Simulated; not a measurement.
# Ru-slab (2×2) on TiC(111), Ti-ended-slab (√3×√3), started at parallel, shifted by (2/3,1/3) (layers strained to one cell); the local minimum reached from a spacing of 2.6 Å, and another start can end elsewhere

Computed with PBE+D3(BJ) (plane waves to 420 eV, PAW). Scalar-relativistic, without spin–orbit coupling; the runs are not spin-polarised. Its k-point mesh 7×7×1, Fermi–Dirac width 0.05 eV. A dipole correction is on.

- gap between facing atomic planes = 2.29 Å
- step of the vacuum level across the stack (top less bottom) = +0.54 eV
- interaction energy of the frozen layers = -388.1 meV/Å²
- interaction energy without the D3 term at this geometry = -292.1 meV/Å²
- work functions of the lower and upper faces = 4.59 and 5.13 eV

```xyz
37
Lattice="5.3048 0.0000 0.0000 -2.6524 4.5941 0.0000 0.0000 0.0000 34.4800" Properties=species:S:1:pos:R:3 pbc="T T T"
Ti     0.8841     1.5314     9.3608
Ti     0.8842     4.5941     9.3608
Ti    -1.7683     3.0628     9.3608
C     -0.8847     4.5942    10.3727
C      1.7686     3.0631    10.3727
C     -0.8840     1.5309    10.3727
Ti     0.0000     0.0000    11.7418
Ti     0.0000     3.0627    11.7404
Ti     2.6524     1.5314    11.7398
C      0.8838     1.5305    12.9212
C      0.8851     4.5943    12.9212
C     -1.7689     3.0635    12.9212
Ti    -0.8757     4.5944    14.1203
Ti     1.7643     3.0553    14.1203
Ti    -0.8886     1.5385    14.1203
C      0.0000     0.0000    15.4083
C      0.0000     3.0627    15.4399
C      2.6524     1.5314    15.4407
Ti     0.8687     1.5055    16.5183
Ti     0.9143     4.5937    16.5183
Ti    -1.7830     3.0891    16.5183
Ru     1.3854     2.3707    18.8150
Ru    -0.0934     4.6086    18.8150
Ru    -1.2921     2.2090    18.8150
Ru    -2.6524     4.5941    18.8121
Ru     2.6524     1.5314    20.9737
Ru     1.3191     3.8314    20.9800
Ru     0.0061     1.5360    20.9800
Ru    -1.3252     3.8208    20.9800
Ru     1.3262     2.2971    23.1119
Ru     0.0000     4.5941    23.1119
Ru    -1.3262     2.2971    23.1119
Ru    -2.6524     4.5941    23.0993
Ru     2.6524     1.5314    25.2072
Ru     1.3262     3.8284    25.2061
Ru     0.0000     1.5314    25.2061
Ru    -1.3262     3.8284    25.2061
```
